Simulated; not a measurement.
ScCo3C (Pm-3m), the program with PBEsol, DFPT electron-phonon coupling, linearised Boltzmann equation: phonon-limited resistivity 57.0 μΩ·cm at 300 K, 78.4 μΩ·cm at 400 K.

Estimate the electronic thermal conductivity at 300 K by the Wiedemann-Franz law (L₀ = 2.44×10⁻⁸ W·Ω/K²).

L₀T/ρ = 2.44×10⁻⁸ × 300/(57.0×10⁻⁸) = 12.8 W/(m·K). Inelastic scattering puts the true Lorenz number somewhat under L₀ near and below the Debye temperature.

What is the classical skin depth at 10 GHz (nonmagnetic, μ₀ = 1.257×10⁻⁶ H/m)?

δ = √(ρ/(π f μ₀)) = 3800 nm.

What temperature coefficient of resistance follows, and how does it compare with 1/T?

(ρ₄₀₀ − ρ₃₀₀)/(100 K × ρ₃₀₀) = 3.75×10⁻³ K⁻¹, against 1/T = 3.33×10⁻³ K⁻¹ for a resistivity proportional to T. It lies higher because phonons are still being populated at 300 K; impurities would add a constant and lower it.

A metal at this level (no band gap). Only scattering by harmonic phonons is included (no impurities, grain boundaries, electron-electron scattering or thermal expansion). Spin-orbit coupling is left out. Few carriers conduct, so the values hang on small band overlaps. Halving the electron mesh (24x24x24) moves the resistivity by up to 11 % at 300 K. Smearing 0.20 eV; phonons on a 4x4x4 q mesh, which this run doesn't test.

Computed structure with no diffraction record at hand here (it may be known, metastable or hypothetical): ScCo3C (Pm-3m). Treated as nonmagnetic (a ferromagnetic start lost its moment, other orders weren't tried): ScCo3C (Pm-3m).
